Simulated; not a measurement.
# How the band gap of cubic perovskite LaAlO3 (cubic high-temperature phase) moves with the method

No measured gap is used here.

```json
[
 {"level (code)": "LDA+SOC", "value (eV)": "3.40 (indirect)", "cell (Å³/atom)": "11.06"},
 {"level (code)": "BLYP", "value (eV)": "3.70", "cell (Å³/atom)": "11.06"},
 {"level (code)": "PBE+SOC", "value (eV)": "3.49 (indirect)", "cell (Å³/atom)": "11.06"},
 {"level (code)": "RPBE", "value (eV)": "3.56", "cell (Å³/atom)": "11.06"},
 {"level (code)": "PBE-D3(BJ)", "value (eV)": "3.54", "cell (Å³/atom)": "10.85"},
 {"level (code)": "PBE-D4", "value (eV)": "3.54", "cell (Å³/atom)": "10.85"},
 {"level (code)": "rVV10", "value (eV)": "3.48", "cell (Å³/atom)": "11.21"},
 {"level (code)": "r²SCAN+SOC", "value (eV)": "3.97 (indirect)", "cell (Å³/atom)": "11.06"},
 {"level (code)": "r²SCAN-D4", "value (eV)": "4.03", "cell (Å³/atom)": "10.78"},
 {"level (code)": "r²SCAN+rVV10", "value (eV)": "3.99", "cell (Å³/atom)": "10.78"},
 {"level (code)": "dielectric-dependent PBE hybrid", "value (eV)": "5.19", "cell (Å³/atom)": "11.06"},
 {"level (code)": "r²SCAN0", "value (eV)": "5.92", "cell (Å³/atom)": "11.06"}
]
```

Computed values are for a static lattice. Levels without +SOC have no spin–orbit coupling; where heavier elements are present it shifts gaps, mostly down, and can invert bands.  PBE-D3(BJ), PBE-D4, rVV10, r²SCAN-D4, r²SCAN+rVV10: the gap is read on the k mesh or supercell of the run alone and can be too large. PBE-D3(BJ), PBE-D4, rVV10, r²SCAN-D4, r²SCAN+rVV10: the relaxation could not lower the start's symmetry, so the cell can be a saddle point above a distorted one. Values are at the measured cell; PBE-D3(BJ) at the level's own relaxed cell; PBE-D4 at the level's own relaxed cell; rVV10 at the level's own equilibrium cell; r²SCAN-D4 at the level's own relaxed cell; r²SCAN+rVV10 at the level's own equilibrium cell. Cutoffs and k meshes differ between the levels. The program's density-functional and Hartree–Fock values are scalar-relativistic unless marked +SOC, with PAW data made under PBE.

The program is a first-principles code.
